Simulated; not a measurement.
Base system: TaS2 in the CdI2 type structure (space group P-3m1, No. 164; layered, stacked along the Cartesian z axis; relaxed with 0.1 eV smearing).

```xyz
3
Lattice="3.2774 0.0000 0.0000 -1.6387 2.8383 0.0000 0.0000 0.0000 5.5873" Properties=species:S:1:pos:R:3 pbc="T T T"
Ta     0.0000     0.0000     0.0000
S      0.0000     1.8922     1.5487
S      1.6387     0.9461     4.0386
```

Cartesian axes are those of the cell as printed.

Level of theory: PBEsol-D3(BJ), no spin-orbit coupling.

Base values:

Pressure: 0.0 GPa

One thing is altered: uniaxial strain ε_zz = −1.88 %, all other strain components held at zero, atoms relaxed at fixed cell.

Task: What happens to the largest internal atomic displacement, energy relative to the base and pressure?

Result: The largest internal atomic displacement amounts to 0.024 Å; the energy increases by 1.9 meV/atom; the pressure (mean of the normal stresses, compression positive) goes from zero to 1.0 GPa.

Stability against distortions was not tested. All final runs are without spin polarisation. An odd electron count without spin: TaS2.
